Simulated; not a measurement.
For SiNi2 (P6₃/mmc, No. 194; start mp-507; another space group than a measured phase of this formula), LDA (plane waves, PAW) gives:

```
Item                             Result
------------------------------  -------
equilibrium lattice constant a  3.832 Å
lattice parameter c             4.872 Å
```

**Question.** What does PBE-D3(BJ) (plane waves, PAW) give for the same quantities?

**Answer.** 
- lattice constant a: 3.871 Å (goes up by 1.0 %)
- lattice parameter c: 4.917 Å (grows by 0.9 %)

Changes are worked out from the printed values.

Unless a cell is named, each level is at its own relaxed cell (LDA 10.33, PBE-D3(BJ) 10.63 Å³/atom).

The crystal itself was run without spin with LDA, PBE-D3(BJ).

Caveats: the relaxation could not lower the start's symmetry, so the cell can be a saddle point above a distorted one (LDA, PBE-D3(BJ)). The program's density-functional and Hartree–Fock values are scalar-relativistic unless marked +SOC, with PAW data made under PBE.

A start named mp-… is a Materials Project structure, which can be a computed phase never made.
